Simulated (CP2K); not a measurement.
Several settings converged on GaSb (R3m, 2 atoms in the cell)

```
CELL_PARAMETERS angstrom
      4.33492     0.00000     0.00000
      2.16746     3.75415     0.00000
      2.16746     1.25138     3.53945
ATOMIC_POSITIONS crystal
  Ga 0.00471 0.00471 0.00471
  Sb 0.25000 0.25000 0.25000
```

Base method: PBEsol, GPW, DZVP-MOLOPT-SR-GTH basis, GTH-PBE potentials (GTH_POTENTIALS) (CP2K).

Base settings: CUTOFF = 600 Ry; REL_CUTOFF = 60 Ry; SMEAR/METHOD = FERMI_DIRAC; ELECTRONIC_TEMPERATURE = 232.09 K; KPOINTS/SCHEME = MONKHORST-PACK 3 3 3; XC_FUNCTIONAL = PBE:PBESOL; Ga/BASIS_SET = DZVP-MOLOPT-SR-GTH-q13; Ga/POTENTIAL = GTH-PBE-q13; Sb/BASIS_SET = DZVP-MOLOPT-SR-GTH-q5; Sb/POTENTIAL = GTH-PBE-q5.

**The k-point mesh**

Moved along: GAMMA_CENTERED.

The second cell is the first with its lattice scaled by 0.98.

Only quantities that move along the ladder and can be compared are tabulated.

```tsv
KPOINTS/SCHEME	free energy less the last step's (meV/atom)	energy of the compressed cell less the first (meV/atom)	pressure (GPa)	largest difference of a force vector from the last step's (eV/Å)
MONKHORST-PACK 2 2 2	1237.15	106.68	10.67	0.385
MONKHORST-PACK 3 3 3	317.22	46.99	3.37	0.099
MONKHORST-PACK 5 5 5	39.28	30.43	1.25	0.018
MONKHORST-PACK 6 6 6	16.23	29.33	1.08	0.009
MONKHORST-PACK 10 10 10	0.00	28.98	0.97	0.000
```

Coarsest KPOINTS/SCHEME that holds the pressure within 1 GPa of the last step, with all finer ones: MONKHORST-PACK 5 5 5; the step before is off by 2.4 GPa.

Coarsest KPOINTS/SCHEME that holds the energy of the compressed cell less the first within 1 meV/atom of the last step, with all finer ones: MONKHORST-PACK 6 6 6; the step before is off by 1.5 meV/atom.

**The k-point mesh at a smearing width of 0.05 eV**

In this ladder: ELECTRONIC_TEMPERATURE = 580.23 K. Moved along: GAMMA_CENTERED.

The second cell is the first with its lattice scaled by 0.98.

Only quantities that move along the ladder and can be compared are tabulated.

| KPOINTS/SCHEME | free energy less the last step's (meV/atom) | energy of the compressed cell less the first (meV/atom) | pressure (GPa) | largest difference of a force vector from the last step's (eV/Å) |
|---|---|---|---|---|
| MONKHORST-PACK 3 3 3 | 316.42 | 48.32 | 3.30 | 0.091 |
| MONKHORST-PACK 4 4 4 | 104.08 | 34.60 | 1.72 | 0.044 |
| MONKHORST-PACK 5 5 5 | 39.77 | 30.72 | 1.24 | 0.018 |
| MONKHORST-PACK 6 6 6 | 16.86 | 29.50 | 1.07 | 0.011 |
| MONKHORST-PACK 7 7 7 | 7.71 | 29.12 | 1.01 | 0.005 |
| MONKHORST-PACK 8 8 8 | 3.68 | 29.02 | 0.98 | 0.003 |
| MONKHORST-PACK 10 10 10 | 0.80 | 29.03 | 0.97 | 0.001 |
| MONKHORST-PACK 12 12 12 | 0.00 | 29.06 | 0.97 | 0.000 |

Coarsest KPOINTS/SCHEME that holds the forces within 0.005 eV/Å of the last step, with all finer ones: MONKHORST-PACK 8 8 8; the step before lies right at this limit.

Coarsest KPOINTS/SCHEME that holds the pressure within 0.05 GPa of the last step, with all finer ones: MONKHORST-PACK 7 7 7; the step before is off by 0.11 GPa.

Coarsest KPOINTS/SCHEME that holds the free energy within 5 meV/atom of the last step, with all finer ones: MONKHORST-PACK 8 8 8; the step before is off by 7.7 meV/atom.

The energy difference between the two cells stays within 1 meV/atom of the last step's from MONKHORST-PACK 6 6 6 on, the total only from MONKHORST-PACK 10 10 10 on: much of the error is common to both cells and cancels.

**The width of Gaussian smearing**

In this ladder: SMEAR/METHOD = GAUSSIAN; ELECTRONIC_TEMPERATURE = default; KPOINTS/SCHEME = MONKHORST-PACK 5 5 5.

Narrow widths need finer meshes than wide ones, so the last steps can hold mesh noise.

Only quantities that move along the ladder and can be compared are tabulated; pressure and forces are left out, as mesh noise rules them at narrow widths.

```tsv
SIGMA	free energy less the last step's (meV/atom)	energy extrapolated to zero width less the last step's (meV/atom)
1 eV	-44.62	15.86
0.5 eV	-7.23	1.72
0.3 eV	-2.19	0.07
0.2 eV	-0.93	-0.07
0.1 eV	-0.23	-0.10
0.05 eV	0.00	0.00
```

Widest SIGMA that holds the free energy within 2 meV/atom of the last step, with all finer ones: 0.2 eV; the step before is off by 2.2 meV/atom.

Widest SIGMA that holds the energy extrapolated to zero width within 0.5 meV/atom of the last step, with all finer ones: 0.3 eV; the step before is off by 1.7 meV/atom.

The extrapolation to zero width removes most of the smearing's effect on the energy.

On the base run: the starting cell has typed, rounded lattice constants, without a prior relaxation at this level. Its lattice was rescaled by up to half a per cent. One atom was moved a little off its site on purpose. Values carry the incompleteness of an atom-centred basis. The potentials were made for another functional than the one used. The base run's pressure of about 3 GPa is mostly an error of its coarse mesh; on the finest meshes about 1 GPa is left, so the cell is slightly compressed against its equilibrium volume at this level. The run gives no clean gap (levels at the Fermi energy touch, overlap or are partly filled at this smearing), which alone does not show that the compound is a metal. Without a gap this mesh is coarse (it stands for a supercell whose shortest vector is 13 Å).

Left out of this page: 2 runs of the series outside the window shown, repeating another row's setting, or not comparable.
